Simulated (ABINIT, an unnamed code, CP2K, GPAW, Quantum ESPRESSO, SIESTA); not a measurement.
## One structure in several programs: W₂C (P-3m1, 3 atoms in the cell)

Self-consistent single point.

```
W2C
1.0
    3.09829     0.00000     0.00000
   -1.54915     2.68320     0.00000
    0.00000     0.00000     4.72147
W C
2 1
Direct
  0.33333   0.66667   0.74633
  0.66667   0.33333   0.25367
  0.00000   0.00000   0.00000
```

All programs got the same cell, k-point mesh and kind of occupations (in the unnamed code's words: kpoints.mp_grid.grid = 12 12 7; scf.occupations.method = fermi_dirac; scf.occupations.width = 0.1 eV); potentials, basis and cutoffs are each program's usual ones.

```
code                                                                                                                                model  pressure (GPa)  largest force (eV/Å)  k-points       cutoff
----------------  -----------------------------------------------------------------------------------------------------------------------  --------------  --------------------  --------  -----------
CP2K                                                              PBE, GPW, DZVP-MOLOPT-SR-GTH basis, GTH-PBE potentials (GTH_POTENTIALS)          -13.23                 0.394       506  grid 500 Ry
unnamed                                                                                                            PBE, default PAW files          -10.49                 0.289       112      default
SIESTA            GGA PBE, numerical atomic orbitals DZP, PseudoDojo PBE standard norm-conserving potentials (rewritten from UPF to PSML)           -9.77                 0.115       516  grid 400 Ry
GPAW                                                                                         PBE, GPAW PAW datasets PBE (gpaw-data 1.0.1)               –                 0.269       112       950 eV
Quantum ESPRESSO                                                                           PBE, GBRV 1.5 ultrasoft (PBE) pseudopotentials          -12.80                 0.232       112        40 Ry
ABINIT                                                           PBE, norm-conserving pseudopotentials (PseudoDojo nc-sr-05 PBE standard)          -10.18                 0.253       112        82 Ry
```

A dash marks a value that a program does not give, or that is left out as unsure.

The spread over the programs that give each value: pressure within 3.46 GPa; largest force within 0.279 eV/Å.

The starting cell comes from a database of computed structures (which also holds hypothetical and non-ambient phases and stackings), without a prior relaxation at this level. Its lattice was rescaled by a random factor within 2.5 % of one. On the unnamed code's run: Spin-orbit coupling is off. Spin polarisation is off. In the base run, with a pressure of about -10 GPa the cell is away from its equilibrium volume at this level.

Why do the programs differ, and what cannot be compared?

Differences of this kind can come from the potentials, where these differ, and from what each basis and cutoff leave unconverged. The zero of total energies and Fermi levels follows the potentials and each program's conventions, so they are not compared here. CP2K and SIESTA use small atom-centred bases, whose incompleteness enters pressures, forces and empty levels differently from a plane-wave cutoff. The unnamed code's pressure is given at a fixed set of plane waves, as the other plane-wave codes print theirs; with its correction for the finite basis it is -10.30 GPa. The pressure of GPAW is left out: its cutoff lies under the one at which its stress was checked. The pressure of CP2K (cutoff grid 500 Ry) stands apart; its basis, cutoff or potentials may be behind it, which these runs do not show. The pressure of Quantum ESPRESSO (cutoff 40 Ry) stands apart; its basis, cutoff or potentials may be behind it, which these runs do not show. The programs reduce the same mesh by symmetry to different extents, which changes the work and not the result.

Left out of this page: FLEUR (not drawn, or without a comparable value).

The unnamed code is a program for electronic structure.

Keys are those of the unnamed code.
